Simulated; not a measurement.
Model: C(100) 2x1 dimer surface, 2 rows of 3 dimers, 6 layers, bottom layer H-capped and fixed, every top atom capped by H; cell 10.1 x 7.5 Å; about 4 Å thick over the host's atoms, 24 atoms held. All values below come from PBE-D3(BJ) (plane waves to 420 eV, PAW). k mesh 1 x 2 x 1. Some slab states were started with spin and the others were run without it. Results hold for this slab, coverage and mesh. No zero-point or entropy terms are included. Each state was relaxed from one prepared geometry.

One H a cell is brought to C(100)-2x1:H. Relaxed result near the molecule:

```
atom   x (Å)  y (Å)  z (Å)
-----  -----  -----  -----
H(62)  8.163  0.629  7.371
H(63)  5.668  0.629  7.371
H(78)  8.164  3.144  7.371
H(79)  5.669  3.144  7.371
H(d0)  6.857  1.874  9.428
```

Task: What is the adsorption energy against the free H and the slab before, and how much of it is dispersion?

Result: -0.04 eV (negative: bound); the D3 term gives -0.05 eV of it, the free H being spin-polarised. Its closest contacts to the rest of the cell: H(d0)...H(63) 2.68 Å, H(d0)...H(79) 2.69 Å, H(d0)...H(62) 2.74 Å.
